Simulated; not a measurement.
Input and output of a self-consistent single point for GaN (Fm-3m, 2 atoms in the cell) (unnamed code).

Method of the run: PBEsol, default PAW files made with PBE (plane waves; the unnamed code).

The change in words: lattice scaled by 0.98; basis.ecutwfc: 30.9 Ry → 14 Ry. Reference geometry:
```yaml
crystal:
  lattice:
    - [0.00000, 2.14164, 2.14164]
    - [2.14164, 0.00000, 2.14164]
    - [2.14164, 2.14164, 0.00000]
  atoms:
    - { symbol: Ga, position: [0.00000, 0.00000, 0.00000] }
    - { symbol: N, position: [0.50000, 0.50000, 0.50000] }
```

Reference input (self-consistent single point, DFT, PBEsol, plane waves, default PAW files made with PBE): basis.ecutwfc = 30.9 Ry; kpoints.mp_grid.grid = 10 10 10; hamiltonian.xc = pbesol; hamiltonian.pseudopotentials = {kind: paw} (the program's default PAW files); scf.occupations.method = fermi_dirac; scf.occupations.width = 0.0007 Ry. This run's input differs from it in these lines:

Unnamed-code input:
```diff
@@ -2,5 +2,5 @@
   lattice:
-    - [0.00000000, 2.14164100, 2.14164100]
-    - [2.14164100, 0.00000000, 2.14164100]
-    - [2.14164100, 2.14164100, 0.00000000]
+    - [0.00000000, 2.09880800, 2.09880800]
+    - [2.09880800, 0.00000000, 2.09880800]
+    - [2.09880800, 2.09880800, 0.00000000]
   atoms:
@@ -9,3 +9,3 @@
 basis:
-  ecutwfc: 30.9 Ry
+  ecutwfc: 14.0 Ry
 kpoints:
```

Output (repeated stretches shortened):

```
SCF iter   1: F=—  HF=-4110.420134 eV  |F-HF|=—  |Δ(HF+E_count)|=         —  Δρ=1.43e-1  dr2=1.80e0  ethr=1.77e-3  ⟨swp⟩=4.4  Hψ=2794  notcnv=0
all-band conjugate gradients solve this SCF's bands
preconditioner: auto → none
SCF iter   2: F=—  HF=-4107.164787 eV  |F-HF|=—  |Δ(HF+E_count)|=    3.26e0  Δρ=6.59e-2  dr2=7.56e-1  ethr=1.77e-3  ⟨swp⟩=2.0  Hψ=1603  notcnv=0  defer=1
   [... lines left out ...]
SCF iter   4: F=—  HF=-4106.742145 eV  |F-HF|=—  |Δ(HF+E_count)|=   2.84e-2  Δρ=1.94e-3  dr2=2.68e-4  ethr=3.00e-4  ⟨swp⟩=2.7  Hψ=1265  notcnv=0  defer=1
SCF iter   5: F=—  HF=-4106.742164 eV  |F-HF|=—  |Δ(HF+E_count)|=   1.99e-5  Δρ=9.45e-5  dr2=1.86e-6  ethr=1.49e-6  ⟨swp⟩=2.8  Hψ=1084  notcnv=0  defer=1
SCF iter   6: F=—  HF=-4106.742217 eV  |F-HF|=—  |Δ(HF+E_count)|=   5.22e-5  Δρ=2.11e-5  dr2=3.73e-8  ethr=5.56e-10  ⟨swp⟩=5.0  Hψ=2678  notcnv=0
SCF iter   7: F=-4106.742217 eV  HF=-4106.742217 eV  |F-HF|=1.82e-12  |Δ(HF+E_count)|=   1.98e-8  Δρ=1.12e-6  dr2=1.49e-10  ethr=2.07e-10  ⟨swp⟩=2.0  Hψ=1834  notcnv=0
SCF 1 converged in 7 iterations: F = -4106.742217 eV  dr2 = 1.49e-10
Free energy (F): -4106.742217 eV
Internal energy: -4106.742065 eV  (E = F + TS)
E sigma→0 (E₀):  -4106.742141 eV
Entropy (-TS):   -0.000152 eV (-0.076 meV/atom)
Fermi energy:    14.034890 eV
--- Forces (eV/Å), atoms counted from 1 ---
  atom   1  Ga    -0.00000000    -0.00000000    -0.00000000
  atom   2  N      0.00000000    -0.00000000     0.00000000
--- Stress (GPa, compression-positive) ---
       37.906665       0.000000      -0.000000
        0.000000      37.906665      -0.000000
       -0.000000       0.000000      37.906665
  P = ⅓ Tr σ = 37.9067 GPa (379.067 kbar)
  The stress holds the Pulay correction. Without it, at fixed plane waves, as pw.x and ABINIT print it: P = -470.2208 GPa
```

The run converged in 7 iterations. Against the reference run the free energy goes up by 7.61 eV/atom, the pressure goes from -9.43 to 37.91 GPa and no clean gap remains on the mesh (levels overlap or are partly filled), against 0.30 eV before.

The starting cell comes from a database of computed structures (which also holds hypothetical and non-ambient phases and stackings), without a prior relaxation at this level. Its lattice was rescaled by up to half a per cent. For this run, on top of that: lattice scaled by 0.98. The unnamed code's pressure includes its estimate of the finite-basis (Pulay) stress. Without the estimate this run gives -470.22 GPa. The cutoff of 14 Ry lies far below the one recommended for these files: nearly all of the rise in energy and the loss of the gap are artefacts of the small basis, not effects of the compression, and the pressure can't be trusted either, as the Pulay estimate in it is far larger than the pressure itself. The run gives no clean gap (levels at the Fermi energy touch, overlap or are partly filled at this smearing), which alone does not show that the compound is a metal.
